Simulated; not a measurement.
TeO2 (P4₁2₁2, No. 92), treated with G0W0@PBEsol (plane waves, hard PAW, contour deformation, complete-basis limit).

Run with largest k mesh 6×6×4 (not extrapolated in the mesh).

Cell (measured lattice):

O2Te is modelled in the tetragonal space group P4₁2₁2 (No. 92), Pearson symbol tP12. Lattice parameters: a = b = 4.8082 Å, c = 7.6120 Å, α = β = γ = 90.00°. Te on 4a has 2 O at 1.879 Å and 2 O at 2.121 Å. O on 8b sees 1 Te at 1.879 Å and 1 Te at 2.121 Å (bent). (Neighbours: up to the widest gap in distance over summed covalent radii, below 1.35, at either atom.)

Problem. Predict the band gap.

Solution. 
band gap: 4.36 eV

Note: the correction to the complete basis was taken at k points off the band edges; cell and atoms aren't relaxed at this level; the gap holds a correction of +0.28 eV to the complete basis, taken at k points off the band edges; the gap is lowered by 0.10 eV for band edges off the mesh, as the parent functional finds them.

Spin–orbit coupling is not included.
